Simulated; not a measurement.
Structures of equal composition on the (115) surface of silicon: 2 pairs of surface atoms bonded, H on all but both atoms of one pair (paired Si at depth 0.0 Å); 2 pairs of surface atoms bonded, H on all but both atoms of one pair (paired Si at depth 1.1 Å). The slabs share one bottom face, and each structure is named by its start. These are constructed structures in small cells; real faces may alloy, dewet or reconstruct in larger ones, and not all known structures of the face are among them. Slabs of about 16 Å, Fermi-Dirac smearing of 0.025 eV. Bottom of the slabs: built like the top, H on every dangling bond, free. Relaxed from the named starts with such symmetry as they have, on meshes of like density; energies extrapolated to zero smearing; spin only where a row says so; no spin-orbit coupling, no U. Brackets mark spin-polarised runs, whose order is one that fits the cell. Where a second, spin-polarised start was run, the lower counts.

Level of theory: PBE (plane waves to 420 eV, PAW).

### Question
Put the candidates in order of energy per 1x1 cell, lowest first, for PBE.

### Answer
2 pairs of surface atoms bonded, H on all but both atoms of one pair (paired Si at depth 1.1 Å) (0.000 eV [spin start, no net moment], gap 0.73 eV on the mesh), 2 pairs of surface atoms bonded, H on all but both atoms of one pair (paired Si at depth 0.0 Å) (0.012 eV, gap 0.80 eV on the mesh)
